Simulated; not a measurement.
Surface energy of faces of hcp Os in PBE and in RPBE, in the program (plane waves, PAW). Symmetric slabs relaxed with PBE from ideal cuts in 1x1 cells (the lowest computed cut and spin start of each face; real faces may reconstruct in larger cells); RPBE values are single points on them, with the bulk at the same level. No spin-orbit coupling, no U.

```json
[
 {"face": "(0001)", "PBE (J/m²)": "2.96", "RPBE (J/m²)": "2.74"},
 {"face": "(10-10)", "PBE (J/m²)": "3.43", "RPBE (J/m²)": "3.21"},
 {"face": "(10-11)", "PBE (J/m²)": "3.47", "RPBE (J/m²)": "?"},
 {"face": "(10-12)", "PBE (J/m²)": "3.62", "RPBE (J/m²)": "3.38"},
 {"face": "(11-20)", "PBE (J/m²)": "4.14", "RPBE (J/m²)": "3.91"},
 {"face": "(11-21)", "PBE (J/m²)": "3.98", "RPBE (J/m²)": "3.73"},
 {"face": "(11-22)", "PBE (J/m²)": "3.81", "RPBE (J/m²)": "3.57"},
 {"face": "(20-21)", "PBE (J/m²)": "3.57", "RPBE (J/m²)": "3.34"},
 {"face": "(21-30)", "PBE (J/m²)": "4.00", "RPBE (J/m²)": "3.77"}
]
```

**Question.** Fit a straight line y = a·x + b by least squares to the 8 complete rows (x: PBE (J/m²); y: RPBE (J/m²)).

**Answer.** the means are x̄ = 3.6887 and ȳ = 3.4562; Σ(x − x̄)² = 1.0169 and Σ(x − x̄)(y − ȳ) = 1.0007, so a = 0.984 and b = ȳ − a·x̄ = -0.174. The largest residual is 0.013.

**Question.** What does the line predict for the withheld row, (10-11), and what did the calculation give?

**Answer.** the line gives 3.24; the calculation gave 3.25, a miss of 0.01, of the size of the fitted rows' scatter and rounding.

The program is a quantum-chemistry and plane-wave code.
